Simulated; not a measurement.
Starting structure for the (100) surface of cubic CsPbCl3 (a phase of room or higher temperature, not the 0 K ground state) in its 1x1 cell (cut with top plane Cl + Cs, bottom plane Cl + Cs), relaxed from an ideal cut (the real face may reconstruct), outermost plane spacing 2.87 Å in the ideal cut (one of several cuts of this face), with 1 Cs, 1 Cl a cell over the bulk's ratio, from a spin-polarised start.

```xyz
12
Lattice="5.7300 0.0000 0.0000 0.0000 5.7300 0.0000 0.0000 0.0000 27.5000" Properties=species:S:1:pos:R:3 pbc="T T T"
Cl     2.8650     2.8650     8.0200
Cs     0.0000     0.0000     8.0200
Cl     0.0000     2.8650    10.8850
Cl     2.8650     0.0000    10.8850
Pb     2.8650     2.8650    10.8850
Cl     2.8650     2.8650    13.7500
Cs     0.0000     0.0000    13.7500
Cl     0.0000     2.8650    16.6150
Cl     2.8650     0.0000    16.6150
Pb     2.8650     2.8650    16.6150
Cl     2.8650     2.8650    19.4800
Cs     0.0000     0.0000    19.4800
```

Method: PBE (plane waves to 420 eV, PAW).

Model: 12-atom slab, Cl7Cs3Pb2, 11.5 Å thick at the start, 5x5x1 mesh, Fermi-Dirac 0.025 eV, dipole correction, all atoms relaxed; start symmetry kept, larger cells not searched; spin-polarised from one start with parallel moments (other orders not tried), no spin-orbit, no U.

Problem. Which atoms move most when this structure relaxes, how far, and what energy is gained?

Solution. the energy falls by 0.26 eV. The run ends with a moment of 0.0 μB a cell. Moves over a fifth of the largest (Å, atoms counted from 1):

```tsv
atom	Δx	Δy	Δz
Cs2	0.00	0.00	0.52
Cs12	0.00	0.00	-0.52
```

Path of the relaxation:

```json
[
 {"step": "1", "E − E_final (eV)": "0.257", "largest force component (eV/Å)": "0.426"},
 {"step": "2", "E − E_final (eV)": "0.116", "largest force component (eV/Å)": "0.270"},
 {"step": "3", "E − E_final (eV)": "0.033", "largest force component (eV/Å)": "0.206"},
 {"step": "4", "E − E_final (eV)": "0.005", "largest force component (eV/Å)": "0.136"},
 {"step": "5", "E − E_final (eV)": "0.000", "largest force component (eV/Å)": "0.008"},
 {"step": "6", "E − E_final (eV)": "0.000", "largest force component (eV/Å)": "0.008"}
]
```
